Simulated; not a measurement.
HgTe: element substitutions

The reference is HgTe in the zinc blende structure (space group F-43m, No. 216; a = 6.510 Å).

Each row replaces one element on all its sites; cell and atoms are relaxed.

Levels (PAW): PBEsol (420 eV, no spin-orbit coupling); r2SCAN (500 eV, no SOC).

Pressures by level, all at the geometries relaxed with PBEsol:

```json
[
 {"case": "base", "PBEsol": "0.0 GPa", "r2SCAN": "1.3 GPa"},
 {"case": "Te → Pb", "PBEsol": "0.0 GPa", "r2SCAN": "?"},
 {"case": "Te → Pt", "PBEsol": "0.0 GPa", "r2SCAN": "?"}
]
```

Problem. Some entries are withheld; estimate them.

Solution. 
- Te → Pb, r2SCAN: 0.8 GPa
- Te → Pt, r2SCAN: 1.5 GPa

Single points use the geometry relaxed with PBEsol. Their cutoffs differ, which shifts pressures a little. Whether these cells are dynamically stable was not tested. As relaxed here, HgPb and HgPt are hypothetical phases, not in the database extracts checked. The final runs are not spin-polarised.
